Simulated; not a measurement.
Terminations of the (111) surface of fcc Ir, measured from the surface 'clean 1x1'. Atoms come from or go to: Al: fcc Al, Au: fcc Au, Bi: rhombohedral Bi, Cu: fcc Cu, In: tetragonal indium, Ir: fcc Ir, Nb: bcc Nb, Ni: fcc Ni, ferromagnetic, Sb: rhombohedral Sb, Zn: hcp Zn. ΔE is the energy of forming the row's surface from that one (negative: more stable at these reservoirs); the vacuum level's shift is aligned on the shared bottom. No zero-point or thermal terms. These are constructed structures in small cells; real faces may alloy, dewet or reconstruct in larger ones, and not all known structures of the face are among them. Slabs of about 11 Å, Fermi-Dirac smearing of 0.1 eV. Bottom of the slabs: a bare face, its two planes held. Relaxed from the named starts with such symmetry as they have, on meshes of like density; energies extrapolated to zero smearing; spin only where a row says so; no spin-orbit coupling, no U. Brackets mark spin-polarised runs, whose order is one that fits the cell. A dash marks a value that is undefined for that row (no clear gap, or no work function of a gapped slab) or was not read reliably on its mesh.

Calculation: PBE (plane waves to 420 eV, PAW).

| surface | atoms added per 1x1 | ΔE per 1x1 (eV) | shift of the vacuum level (eV) | work function (eV) |
|---|---|---|---|---|
| a pseudomorphic layer of Au in the other hollow | +1 Au | … | -0.17 | 5.32 |
| a layer of In in place of the second plane | +1 In, -1 Ir | … | -0.11 | 5.38 |
| a pseudomorphic layer of Cu in the host's stacking | +1 Cu | -0.18 | -0.73 | 4.76 |
| top plane shifted to the other hollow | none | … | 0.08 | 5.58 |
| p(2x2) layer of Bi, one a cell, on the site that continues the host's stacking | +0.25 Bi | -0.41 | -1.66 | 3.84 |
| a layer of Ni in place of the third plane [spin start, no net moment] | -1 Ir, +1 Ni | 0.13 | 0.01 | 5.48 |
| a layer of Cu in place of the third plane | +1 Cu, -1 Ir | 0.26 | 0.10 | 5.54 |
| (√3x√3)R30° surface alloy, Zn on one Ir site of the top plane | -0.333 Ir, +0.333 Zn | -0.24 | -0.41 | 5.10 |
| a pseudomorphic layer of Nb in the other hollow | +1 Nb | … | -0.50 | 5.01 |
| (√3x√3)R30° surface alloy, Sb on one Ir site of the top plane (3 Ir–Sb bonds broke) | -0.333 Ir, +0.333 Sb | -0.29 | -1.10 | 4.41 |
| a pseudomorphic layer of Al in the host's stacking | +1 Al | … | -1.05 | 4.46 |
| one added row of Ir in 4 | +0.25 Ir | 0.26 | -0.66 | 4.84 |

Q: Some entries are withheld; supply them.

A: 
- a pseudomorphic layer of Au in the other hollow, ΔE per 1x1 (eV): -0.22
- a layer of In in place of the second plane, ΔE per 1x1 (eV): 0.93
- top plane shifted to the other hollow, ΔE per 1x1 (eV): 0.09
- a pseudomorphic layer of Nb in the other hollow, ΔE per 1x1 (eV): -0.13
- a pseudomorphic layer of Al in the host's stacking, ΔE per 1x1 (eV): -0.88
